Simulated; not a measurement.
**TiC: response to strain**

Start from TiC in the rock salt structure (space group Fm-3m, No. 225; a = 4.328 Å; relaxed with 0.1 eV smearing).

Strains are applied to the cell and any free atomic positions relax.

The values are results of Kohn–Sham DFT with the r2SCAN functional, run with PAW and 500 eV plane waves, no spin-orbit coupling, not measurements.

Candidates:
(a) isotropic strain −0.50 %
(b) isotropic strain −1.00 %
(c) isotropic strain −3.00 %
(d) isotropic strain −1.50 %
(e) isotropic strain −2.00 %

Notes on the quantities. energy relative to the base: free energy F.

### Question
Order them by energy relative to the base, lowest first.

### Answer
(a) isotropic strain −0.50 % (+1.9 meV/atom), (b) isotropic strain −1.00 % (+7.7 meV/atom), (d) isotropic strain −1.50 % (+18 meV/atom), (e) isotropic strain −2.00 % (+32 meV/atom), (c) isotropic strain −3.00 % (+74 meV/atom)

Stability against distortions was not tested. The final runs are not spin-polarised.
